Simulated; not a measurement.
System: antifluorite Rb₂S. Method: PBE0 (plane waves, PAW).

Input:

Input:
```yaml
crystal:
  lattice:
    - [0.0, 3.8886886202, 3.8886886202]
    - [3.8886886202, 0.0, 3.8886886202]
    - [3.8886886202, 3.8886886202, 0.0]
  atoms:
    - { symbol: Rb, position: [0.25, 0.25, 0.25] }
    - { symbol: Rb, position: [0.75, 0.75, 0.75] }
    - { symbol: S, position: [0.0, 0.0, 0.0] }
basis:
  ecutwfc: 460
  ecutrho_ratio: 4
  xc_grid: 2
kpoints:
  mp_grid: { grid: [6, 6, 6] }
hamiltonian:
  xc: pbe0
  dispersion: none
  pseudopotentials: { kind: paw }
scf:
  occupations: { method: fermi_dirac, width: 0.01 }
  convergence: { dr2_threshold: 0.0000000003 }
output:
  forces: true
  stress: true
  eigenvalues: true
```

The run printed, among other lines:

```
WARN output.stress: scf.exx.energy_threshold = 1e-6 eV is looser than the 3e-8 eV advised for a stress under a hybrid functional (1e-8 eV for each atom of the …
Crystal: 3 atoms, lattice volume = 117.609 Å³
Basis set: ecut = 460 eV, 2685 PW (Γ), exchange–correlation on 80×80×80 points (8 copies of the dense FFT grid, shifted against one another)
Bands: 16, of which v1, the nominal top of the filled ones, is band 12 counted from 1 (11 counted from 0)
Symmetry: 48 space group operations
Space group: Fm-3m (ITA 225), of the structure as read, at distance tolerance 4.9e-5 Å
k-points: 16 of 216
Functional: x = pbe(κ = 0.804, μ = 0.2195149727645171), c = pbe(β = 0.06672455060314922), warm-up for x = 0.75 pbe(κ = 0.804, μ = 0.2195149727645171) + 0.25 exact, c = pbe(β = 0.06672455060314922)
SCF iter   1: F=—  HF=-7439.804682 eV  |F-HF|=—  |Δ(HF+E_count)|=         —  Δρ=8.21e-4  dr2=8.09e-4
SCF iter   2: F=-7439.805630 eV  HF=-7439.805557 eV  |F-HF|=7.30e-5  |Δ(HF+E_count)|=   8.75e-4  Δρ=3.28e-4  dr2=7.70e-5
Crystal: 3 atoms, lattice volume = 117.609 Å³
Initial density: handed on by an earlier stage of this run
Functional: x = 0.75 pbe(κ = 0.804, μ = 0.2195149727645171) + 0.25 exact, c = pbe(β = 0.06672455060314922)
  ...
Crystal: 3 atoms, lattice volume = 117.609 Å³
SCF iter   4: F=—  HF=-7445.301643 eV  |F-HF|=—  |Δ(HF+E_count)|=   2.12e-8  Δρ=4.39e-7  dr2=3.69e-10
SCF iter   5: F=-7445.301643 eV  HF=-7445.301643 eV  |F-HF|=2.18e-11  |Δ(HF+E_count)|=  3.01e-10  Δρ=1.02e-7  dr2=1.31e-10
SCF 3 converged in 5 iterations: F = -7445.301643 eV  dr2 = 1.31e-10
Free energy (F): -7445.301643 eV
Internal energy: -7445.301643 eV  (E = F + TS)
E sigma→0 (E₀):  -7445.301643 eV
Fermi energy:    3.947816 eV
--- Forces (eV/Å), atoms counted from 1 ---
  atom   1  Rb     0.00000000    -0.00000000    -0.00000000
  atom   2  Rb     0.00000000    -0.00000000     0.00000000
  atom   3  S     -0.00000000    -0.00000000    -0.00000000
--- Stress (GPa, compression-positive) ---
       -0.000010      -0.000000       0.000000
        0.000000      -0.000010      -0.000000
       -0.000000       0.000000      -0.000010
  P = ⅓ Tr σ = -0.0000 GPa (-0.000 kbar)
```

The PAW data were made under PBE.

Note: the volume lies 5 % above that of the published cell.

It cost roughly 3 core-minutes of CPU time.

The program is a quantum-chemistry and plane-wave code.
